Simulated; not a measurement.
Chalcopyrite LiInTe₂ was calculated with RPBE (PAW).

Run with plane-wave cutoff 520 eV, 8×8×8 k mesh, Fermi–Dirac smearing 0.01 eV, scalar-relativistic PAW data made under PBE.

Energies at three volumes about the minimum:

| V (Å³/atom) | E − E_lowest (meV/atom) |
|---|---|
| 35.056 | 0.93 |
| 35.772 | 0.00 |
| 36.487 | 0.94 |

Problem. Fit a parabola by hand: where is the minimum, and what is the bulk modulus?

Solution. Slopes: (0.00 − 0.93)/(35.772 − 35.056) = -1.299 and (0.94 − 0.00)/(36.487 − 35.772) = 1.315 meV/Å³. Curvature E″ = 2 × (1.315 − (-1.299))/(36.487 − 35.056) = 3.653 meV/Å⁶. From the middle of the first interval, the slope vanishes at V0 = 35.4140 − (-1.299)/3.653 = 35.770 Å³/atom. B = V0 E″ = 35.770 × 3.653 meV/Å³ × 0.1602 GPa per meV/Å³ = 20.9 GPa. The full Birch–Murnaghan fit to all volumes gives V0 = 35.758 Å³/atom and B0 = 20.9 GPa.

Shape and atoms are relaxed at each volume.

Measured, for comparison: equilibrium volume per atom 31.88 Å³/atom (temperature not stated, not corrected to a static lattice, from a published cell, temperature and pressure not stated; as tabulated in Ma and Brik (2014), arXiv:1410.7489). Computed less measured: equilibrium volume per atom +12.2 %. For the largest miss, another phase or state or a fault of the measured value is possible beside the level's own.

Note: the cell is over a tenth larger than the published one (another phase or state, or a fault of the published cell, is possible).

The program is a code for electronic structure.
